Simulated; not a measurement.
A self-consistent single point of Sc₃SnB (P4mm, 5 atoms in the cell) with the unnamed code.

Method of the run: PBEsol, default PAW files made with PBE (plane waves; the unnamed code).

```
CELL_PARAMETERS angstrom
      4.64001     0.00000     0.00000
      0.00000     4.64001     0.00000
      0.00000     0.00000     4.64001
ATOMIC_POSITIONS crystal
  Sc 0.50000 0.00000 0.50000
  Sc 0.01078 0.50000 0.50000
  Sc 0.50000 0.50000 0.00000
  Sn 0.00000 0.00000 0.00000
  B  0.50000 0.50000 0.50000
```

Reference input (self-consistent single point, DFT, PBEsol, plane waves, default PAW files made with PBE): basis.ecutwfc = 420 eV; kpoints.mp_grid.grid = 7 7 7; hamiltonian.xc = pbesol; hamiltonian.pseudopotentials = {kind: paw} (the program's default PAW files); scf.occupations.method = fermi_dirac; scf.occupations.width = 0.1 eV. This run's input differs from it in these lines:

Unnamed-code input:
```diff
@@ -16,3 +16,3 @@
   mp_grid:
-    grid: [7, 7, 7]
+    grid: [6, 6, 6]
 hamiltonian:
@@ -23,4 +23,3 @@
   occupations:
-    method: fermi_dirac
-    width: 0.1 eV
+    method: tetrahedron
 output:
```

The program printed (abridged):

```
SCF iter   1: F=—  HF=-12439.735881 eV  |F-HF|=—  |Δ(HF+E_count)|=         —  Δρ=3.95e-3  dr2=1.90e-2  ethr=1.77e-3  ⟨swp⟩=6.5  Hψ=5308  notcnv=0
all-band conjugate gradients solve this SCF's bands
preconditioner: auto → Kerker (q_TF=auto, 2.431 Å⁻¹)
SCF iter   2: F=—  HF=-12439.730641 eV  |F-HF|=—  |Δ(HF+E_count)|=   5.24e-3  Δρ=1.81e-3  dr2=4.18e-3  ethr=3.79e-5  ⟨swp⟩=2.5  Hψ=2012  notcnv=0  defer=31
SCF iter   3: F=—  HF=-12439.729382 eV  |F-HF|=—  |Δ(HF+E_count)|=   1.26e-3  Δρ=2.92e-4  dr2=9.07e-5  ethr=8.36e-6  ⟨swp⟩=3.8  Hψ=2332  notcnv=0  defer=31
   [... lines left out ...]
SCF iter   6: F=—  HF=-12439.729217 eV  |F-HF|=—  |Δ(HF+E_count)|=   2.55e-7  Δρ=1.17e-5  dr2=2.04e-7  ethr=2.72e-9  ⟨swp⟩=2.9  Hψ=1813  notcnv=0  defer=31
SCF iter   7: F=-12439.729217 eV  HF=-12439.729217 eV  |F-HF|=4.06e-9  |Δ(HF+E_count)|=   7.80e-8  Δρ=2.52e-6  dr2=8.57e-9  ethr=2.00e-10  ⟨swp⟩=6.1  Hψ=4069  notcnv=0
the band table was not solved further: it holds the bands as the self-consistency loop left them (on a frozen-density pass, as that pass's own solve left …
SCF 1 converged in 7 iterations: F = -12439.729217 eV  dr2 = 8.57e-9
Stability not checked (fill_not_monotonic)
Free energy (F): -12439.729217 eV
Internal energy: -12439.729184 eV  (E = F + TS)
E sigma→0 (E₀):  -12439.729217 eV
Entropy (-TS):   -0.000034 eV (-0.007 meV/atom)
Fermi energy:    10.254228 eV
--- Forces (eV/Å), atoms counted from 1 ---
  atom   1  Sc     0.10588350     0.00000000     0.00000000
  atom   2  Sc    -0.48104823     0.00000000     0.00000000
  atom   3  Sc     0.10588350    -0.00000000     0.00000000
  atom   4  Sn     0.02443797     0.00000000     0.00000000
  atom   5  B      0.24485612    -0.00000000     0.00000000
--- Stress (GPa, compression-positive) ---
       -1.912219      -0.000000       0.000000
       -0.000000      -2.064966       0.000000
        0.000000       0.000000      -2.064966
  P = ⅓ Tr σ = -2.0141 GPa (-20.141 kbar)
  The stress holds the Pulay correction. Without it, at fixed plane waves, as pw.x and ABINIT print it: P = -2.0500 GPa
```

The run converged in 7 iterations. Against the reference run the free energy rises by 4.3 meV/atom, the pressure stays at -2.01 GPa and the largest force goes from 0.507 to 0.481 eV/Å. The rise reflects the reference's smearing entropy (-TS = -10.0 meV/atom), which is almost absent here: extrapolated to zero smearing, the energy falls slightly, from -12439.726 to -12439.729 eV. With tetrahedron occupations in a metal, the forces and the stress need not agree with the energy, so their changes don't measure the k-mesh alone.

The starting cell comes from a database of computed structures (which also holds hypothetical and non-ambient phases and stackings), without a prior relaxation at this level. Its lattice was rescaled by up to half a per cent. One atom was moved a little off its site on purpose. The unnamed code's pressure includes its estimate of the finite-basis (Pulay) stress.
